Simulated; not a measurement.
**The (111) surface of rock-salt VN (a high-symmetry phase, unstable at 0 K and held by its symmetry) in its 1x1 cell (cut with top plane V, bottom plane N), outermost plane spacing 1.19 Å in the ideal cut**

All values below come from r2SCAN, at the PBE geometry (plane waves to 500 eV, PAW).

Slab: 10 atoms, N5V5, 10.7 Å thick at the start; k 15x15x1, smearing 0.1 eV, dipole-corrected; single point; on the structure that PBE left under its start's symmetry; no spin, no spin-orbit, no U.

```
Item                                                        Result
-----------------------------------------  -----------------------
surface energy (mean of two unlike faces)               2.78 J/m^2
work function of the top face                              4.92 eV
cost                                       roughly 50 core-seconds
```
